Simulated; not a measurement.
# A computed series for LiNbO3: pressure series

The reference is LiNbO$_{3}$ (space group R-3c, No. 167).

```cif
data_Li2Nb2O6
_chemical_formula_sum 'Li2 Nb2 O6'
_space_group_name_H-M_alt 'P 1'
_space_group_IT_number 1
_cell_length_a 5.49890
_cell_length_b 5.49890
_cell_length_c 5.49890
_cell_angle_alpha 56.707
_cell_angle_beta 56.707
_cell_angle_gamma 56.707
loop_
_space_group_symop_operation_xyz
  'x, y, z'
loop_
_atom_site_label
_atom_site_type_symbol
_atom_site_fract_x
_atom_site_fract_y
_atom_site_fract_z
_atom_site_occupancy
Li1 Li 0.75000 0.75000 0.75000 1
Li2 Li 0.25000 0.25000 0.25000 1
Nb1 Nb 0.00000 0.00000 0.00000 1
Nb2 Nb 0.50000 0.50000 0.50000 1
O1 O 0.63037 0.86963 0.25000 1
O2 O 0.36963 0.13037 0.75000 1
O3 O 0.25000 0.63037 0.86963 1
O4 O 0.75000 0.36963 0.13037 1
O5 O 0.86963 0.25000 0.63037 1
O6 O 0.13037 0.75000 0.36963 1
```

Cell and atoms are relaxed at each pressure.

Computed with PBE, PAW, 420 eV (spin-orbit coupling left out).

```tsv
pressure (GPa)	volume per atom (Å³/atom)
-2	11.019
-1	10.939
0	10.863
0.3	10.844
0.7	?
1.5	10.754
3	10.652
5	10.523
7.5	10.374
```

Fit the third-order Birch–Murnaghan form P(V) = (3B₀/2)[(V₀/V)^(7/3) − (V₀/V)^(5/3)]·[1 + (3/4)(B₀′ − 4)((V₀/V)^(2/3) − 1)] (squares taken in P) to the rows shown and predict the withheld row.

Least squares on the printed values gives V₀ = 10.864 Å³/atom, B₀ = 146 GPa, B₀′ = 4.8; this predicts 10.812 Å³/atom, and the run gives 10.813 Å³/atom, in agreement.

Load acts through the strain it causes; cell and atoms are relaxed under it. Whether these cells are dynamically stable was not tested. No other phases were tried under pressure.
